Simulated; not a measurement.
For LiGaO₂ (R-3m, No. 166; start mp-8002; the layered high-pressure phase of α-NaFeO₂ type, not the orthorhombic ambient one), LDA (PAW) gives:

lattice constant a: 2.881 Å
c axis length: 14.174 Å

What does PBE-D3(BJ) (plane waves, PAW) give for the same quantities?


- lattice constant a: 2.921 Å (grows by 1.4 %)
- lattice parameter c: 14.377 Å (goes up by 1.4 %)

Changes are worked out from the printed values.

Unless a cell is named, each level is at its own relaxed cell (LDA 8.49, PBE-D3(BJ) 8.86 Å³/atom).

Caveats: the relaxation could not lower the start's symmetry, so the cell can be a saddle point above a distorted one (LDA, PBE-D3(BJ)). The program's density-functional and Hartree–Fock values are scalar-relativistic unless marked +SOC, with PAW data made under PBE.

A start named mp-… is a Materials Project structure.
